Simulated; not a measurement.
Take BP in the zinc blende structure (space group F-43m, No. 216; a = 4.520 Å) as the base. Axes: x, y, z lie along the cube axes.

Structures relaxed with Kohn–Sham DFT with the PBEsol functional, run with PAW and 420 eV plane waves, spin-orbit coupling left out.

Base:

Simulated powder pattern, Cu Kα1, λ = 1.54056 Å (kinematic, ideal powder, no thermal factors, no anomalous dispersion; the 14 strongest lines at most, above 2 %, up to 2θ = 90°):

```
2θ (°)  I/Imax (%)    hkl
------  ----------  -----
34.33          100  (111)
39.85           25  (200)
57.63           43  (220)
68.83           35  (311)
72.36          5.8  (222)
85.94          7.1  (400)
```

After one change:

Simulated powder pattern, Cu Kα1, λ = 1.54056 Å (kinematic, ideal powder, no thermal factors, no anomalous dispersion; the 14 strongest lines at most, above 2 %, up to 2θ = 90°):

```csv
2θ (°),I/Imax (%)
34.05,100
38.84,8.7
39.85,16
56.87,29
57.63,14
67.27,12
68.66,23
71.68,5.8
83.37,2.5
85.94,4.6
```

**Question.** Which change produced these results?
A) uniaxial strain ε_zz = +3.00 %
B) uniaxial strain ε_zz = −0.50 %
C) uniaxial strain ε_zz = +0.50 %
D) uniaxial strain ε_zz = +2.50 %

**Answer.** D, uniaxial strain ε_zz = +2.50 %. Its volume per atom is 11.83 Å³ against 11.54 Å³, and its space group is I-4m2 (No. 119).

No phonon test of stability was made.
